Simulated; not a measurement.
S on the (0001) surface of wurtzite GaN (2x2 Ga adatom at T4; a constructed slab, bottom: 3 H on 4 bottom sites), one in a cell of 36 Å², energies for each. Energies are against ⅛ S8(g), without zero-point or thermal terms; each row is named by its start (#2, #3: further inequivalent places of a kind).

Host crystal: wurtzite GaN, with a band gap (PBE, scalar-relativistic without spin-orbit coupling).

The numbers are results of PBE (plane waves to 420 eV, PAW), not measurements.

Set-up: 45 atoms, 13.9 Å thick at the start with caps and adatoms under the adsorbate (thin: gaps and levels are the slab's own); mesh 4x4x1; 0.01 eV smearing; dipole correction on; 23 atoms held, the rest relaxed; each run with such symmetry as its start has; spin-polarised, no spin-orbit, no U, no dispersion correction.

A negative adsorption energy means that the adsorbate is more stable on the surface than in its reference. Starts that drift may end in the same place. Heights count from the host atoms within 0.3 Å of the top one. Here the top plane is the Ga adatom alone, so a negative height means below the adatom, not necessarily under the surface Ga layer.

```json
[
 {"starting site": "top Ga", "E_ads (eV)": "0.22", "height (Å)": "2.11", "nearest host atom (Å)": "Ga 2.11", "bonded to": "Ga", "change of the vacuum step (eV)": "2.10", "lateral drift (Å)": "0.0", "moment (μB)": "2.0"},
 {"starting site": "over Ga at depth 1.7 Å", "E_ads (eV)": "-1.84", "height (Å)": "0.35", "nearest host atom (Å)": "Ga 2.28", "bonded to": "2 Ga", "change of the vacuum step (eV)": "0.55", "lateral drift (Å)": "0.0", "moment (μB)": "0.0"},
 {"starting site": "over Ga at depth 1.7 Å #2", "E_ads (eV)": "-1.84", "height (Å)": "0.35", "nearest host atom (Å)": "Ga 2.28", "bonded to": "2 Ga", "change of the vacuum step (eV)": "0.55", "lateral drift (Å)": "0.0", "moment (μB)": "0.0"},
 {"starting site": "hollow Ga-Ga-Ga (the adsorbate ended below the top plane of the host)", "E_ads (eV)": "-0.97", "height (Å)": "-1.24", "nearest host atom (Å)": "Ga 2.47", "bonded to": "3 Ga", "change of the vacuum step (eV)": "-0.60", "lateral drift (Å)": "0.1", "moment (μB)": "0.0"},
 {"starting site": "hollow Ga-Ga-Ga over Ga at depth 2.1 Å (the adsorbate ended below the top plane of the host)", "E_ads (eV)": "-1.23", "height (Å)": "-1.03", "nearest host atom (Å)": "Ga 2.44", "bonded to": "Ga", "change of the vacuum step (eV)": "0.03", "lateral drift (Å)": "1.7", "moment (μB)": "0.0"}
]
```
